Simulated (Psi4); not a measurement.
Psi4 1.11, TPSS/def2-svp: Ca(Cl)(SH)(NH3)2 ([NH3]->[Ca](<-[NH3])([SH])[Cl]), 12 atoms. The geometry is a generated start, not checked to be a minimum at this level.

- task: gradient
- method: tpss
- basis: def2-svp
- memory: 7 GB
- scf_type: df (default)
- guess: auto, which took SAD (default)
- diis_max_vecs: 10 (default)
- scf_initial_accelerator: adiis (default)
- e_convergence: 1e-08 (default)
- d_convergence: 1e-08 (default)
- basis functions (reference run): 123
- grid points (reference run): 2197251

```xyz
12

Ca    -0.6396     0.0588     0.6867
Cl    -1.3198     1.7490    -1.0102
S     -0.1949    -1.4142     2.7343
H     -0.3140    -0.4675     3.6640
N      1.5854     1.3092     0.2481
H      2.0910     1.8161     0.9725
H      1.0544     1.9827    -0.3050
H      2.2718     0.8804    -0.3689
N     -1.0581    -1.4289    -1.3975
H     -1.9464    -1.9214    -1.4351
H     -0.3631    -2.0028    -1.8682
H     -1.1667    -0.5615    -1.9207
```

Differences are taken against the run with dft_radial_points = 200, dft_spherical_points = 974, dft_pruning_scheme = none (default); no run here is proven converged. Each setting ran once; only counts and results are compared.

Settings tried, all else as in the reference:
- dft_radial_points = 25, dft_spherical_points = 50
- dft_radial_points = 75 (default), dft_spherical_points = 302 (default)
- dft_radial_points = 75 (default), dft_spherical_points = 434
- dft_radial_points = 50, dft_spherical_points = 194
- dft_radial_points = 35, dft_spherical_points = 110
- dft_radial_points = 99, dft_spherical_points = 590, dft_pruning_scheme = treutler
- dft_radial_points = 75 (default), dft_spherical_points = 302 (default), dft_pruning_scheme = treutler
- dft_radial_points = 75 (default), dft_spherical_points = 302 (default), dft_pruning_scheme = robust
- dft_radial_points = 150, dft_spherical_points = 770
- dft_radial_points = 99, dft_spherical_points = 590, dft_pruning_scheme = robust
- dft_radial_points = 99, dft_spherical_points = 590

Q: Which settings reproduce the reference to 1.0 meV/atom in energy, 10 meV/Å in forces (largest component)?

A: Within it: dft_radial_points = 150, dft_spherical_points = 770; dft_radial_points = 99, dft_spherical_points = 590; dft_radial_points = 99, dft_spherical_points = 590, dft_pruning_scheme = robust; dft_radial_points = 75 (default), dft_spherical_points = 434. At the edge (between 0.75 and 1.33 times the tolerance): dft_radial_points = 75 (default), dft_spherical_points = 302 (default), dft_pruning_scheme = robust; dft_radial_points = 75 (default), dft_spherical_points = 302 (default). Outside: dft_radial_points = 50, dft_spherical_points = 194; dft_radial_points = 35, dft_spherical_points = 110; dft_radial_points = 75 (default), dft_spherical_points = 302 (default), dft_pruning_scheme = treutler; dft_radial_points = 99, dft_spherical_points = 590, dft_pruning_scheme = treutler; dft_radial_points = 25, dft_spherical_points = 50.

| setting | grid points | energy against the reference | difference in forces (largest component) |
|---|---|---|---|
| the reference | 2197251 | — | — |
| dft_radial_points = 150, dft_spherical_points = 770 | 1309672 | under 0.001 meV/atom | 0.85 meV/Å |
| dft_radial_points = 99, dft_spherical_points = 590 | 664653 | under 0.001 meV/atom | 1.2 meV/Å |
| dft_radial_points = 99, dft_spherical_points = 590, dft_pruning_scheme = robust | 466357 | −0.0034 meV/atom | 1.5 meV/Å |
| dft_radial_points = 75 (default), dft_spherical_points = 434 | 372340 | +0.069 meV/atom | 6.6 meV/Å |
| dft_radial_points = 75 (default), dft_spherical_points = 302 (default), dft_pruning_scheme = robust | 178134 | +0.10 meV/atom | 8.7 meV/Å |
| dft_radial_points = 75 (default), dft_spherical_points = 302 (default) | 259228 | +0.090 meV/atom | 8.9 meV/Å |
| dft_radial_points = 50, dft_spherical_points = 194 | 112634 | +4.3 meV/atom | 34 meV/Å |
| dft_radial_points = 35, dft_spherical_points = 110 | 44840 | +7.4 meV/atom | 110 meV/Å |
| dft_radial_points = 75 (default), dft_spherical_points = 302 (default), dft_pruning_scheme = treutler | 143286 | +3.1 meV/atom | 140 meV/Å |
| dft_radial_points = 99, dft_spherical_points = 590, dft_pruning_scheme = treutler | 348565 | +3.2 meV/atom | 150 meV/Å |
| dft_radial_points = 25, dft_spherical_points = 50 | 14587 | +69 meV/atom | 890 meV/Å |

Total energies are compared; such shifts often cancel in part in energy differences. The gradients leave out the derivatives of the grid weights. The tolerance is a choice made for this comparison.
